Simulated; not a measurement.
# O on the 1x1 (0001) surface of TiB2 (cut with top plane 2 B), one in a 1x1 cell, started at the site 'hollow B'

All values below come from PBE (plane waves to 420 eV, PAW).

Model: 12-atom slab, 9.5 Å thick at the start under the adsorbate (thin: gaps and levels are the slab's own), 10x10x1 mesh, Fermi-Dirac 0.1 eV, dipole correction, 5 atoms held, the rest relaxed; symmetry of the start imposed; no spin, no spin-orbit, no U, no dispersion correction. The start lies midway, seen from above, between the centre of a B hexagon and one of its B atoms. At the end it is bonded to B. In PBE it is, or lies within 0.03 eV of, the lowest of the starts that converged.

```
Quantity                                                                                                                Result
--------------------------------------------------------------------------------------  --------------------------------------
adsorption energy against ½ O2(g)                                                                                     -1.27 eV
work function of the top face                                                                                          7.26 eV
change of the work function                                                                                            1.22 eV
change of the step from the bottom to the top vacuum level, against the clean slab                                     1.23 eV
energy released by relaxation                                                                                          0.40 eV
height of the binding atom over the mean of the host atoms within 0.3 Å of the top one                                 1.201 Å
nearest host atoms of the binding atom (each atom of the cell once, at its nearest image; further images not listed)                                                  B at 1.41 Å, B at 1.93 Å, Ti at 3.10 Å
largest move of a host atom                                                                                             0.17 Å
cost                                                                                                   roughly 90 core-seconds
```

A negative adsorption energy means that the adsorbate is more stable on the surface than in its reference.
